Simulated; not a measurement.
Consider a periodic stack without vacuum, cubic KMgF3 (0 0 1) on cubic KTaO3 (0 0 1) (film strained to the substrate, started from cuts of the bulks and a machine-learned relaxation; slabs K4O10Ta3 and K3Mg2F7, which can lie off the formulas): substrate slab K4O10Ta3, film K3Mg2F7, surface cells [[0, 1], [-1, 0]] and [[0, 1], [-1, 0]], film strained by -0.7 and -0.7 %, outermost planes KO/KO and FK/FK as cut, which need not be the usual terminations and can put a slab off its formula. Its start:

```yaml
crystal:
  lattice:
    - [4.02459, 0.00000, -0.01980]
    - [0.00000, 4.02459, 0.00813]
    - [0.54557, -0.28402, 25.81372]
  atoms:
    - { symbol: K, position: [0.01026, 0.04450, 0.04722] }
    - { symbol: O, position: [0.50485, 0.53857, 0.05354] }
    - { symbol: K, position: [0.98071, 0.03806, 0.20748] }
    - { symbol: Ta, position: [0.49591, 0.54063, 0.12599] }
    - { symbol: O, position: [0.99297, 0.53702, 0.13195] }
    - { symbol: O, position: [0.49199, 0.03838, 0.13193] }
    - { symbol: O, position: [0.48104, 0.53887, 0.21173] }
    - { symbol: K, position: [0.96595, 0.04638, 0.36963] }
    - { symbol: Ta, position: [0.46744, 0.53708, 0.28854] }
    - { symbol: O, position: [0.96877, 0.53506, 0.28856] }
    - { symbol: O, position: [0.46488, 0.03830, 0.28854] }
    - { symbol: O, position: [0.46728, 0.54658, 0.36535] }
    - { symbol: K, position: [0.97225, 0.06641, 0.52989] }
    - { symbol: Ta, position: [0.46724, 0.55701, 0.45114] }
    - { symbol: O, position: [0.96473, 0.55337, 0.44519] }
    - { symbol: O, position: [0.46270, 0.05426, 0.44514] }
    - { symbol: O, position: [0.46310, 0.56195, 0.52352] }
    - { symbol: K, position: [0.56648, 0.60571, 0.63212] }
    - { symbol: Mg, position: [0.08729, 0.11913, 0.70943] }
    - { symbol: F, position: [0.58781, 0.12152, 0.71030] }
    - { symbol: F, position: [0.09018, 0.61936, 0.71041] }
    - { symbol: F, position: [0.08349, 0.10948, 0.63184] }
    - { symbol: K, position: [0.59415, 0.62797, 0.78851] }
    - { symbol: Mg, position: [0.08292, 0.12285, 0.86760] }
    - { symbol: F, position: [0.58331, 0.12540, 0.86666] }
    - { symbol: F, position: [0.08643, 0.62332, 0.86670] }
    - { symbol: F, position: [0.08780, 0.12295, 0.78852] }
    - { symbol: K, position: [0.56365, 0.60733, 0.94467] }
    - { symbol: F, position: [0.06987, 0.11982, 0.94515] }
```

The start was prepared with a machine-learned potential, and the result is one local minimum, with the in-plane cell held and forces under 0.04 eV/Å; the film can end far from its bulk form.

Computed with PBE (plane waves to 420 eV, PAW). Scalar-relativistic, without spin–orbit coupling; the runs are not spin-polarised; PBE gaps are too small against experiment. Its k-point mesh 6×6×1, Fermi–Dirac width 0.05 eV.

**Question.** Predict the relaxed interface.

**Answer.** 
| Property | Result |
|---|---|
| interface area | 16.2 Å² |
| period | 25.85 Å |
| heights between the nearest atoms of the two slabs at the two interfaces | 2.64 and 2.64 Å |
| K–K contacts across the interfaces within 1.22 times the sum of covalent radii | 8, mean 3.90 Å |
| F–K contacts across the interfaces within 1.22 times the sum of covalent radii | 2, mean 2.64 Å |
| K–O contacts across the interfaces within 1.22 times the sum of covalent radii | 2, mean 2.86 Å |
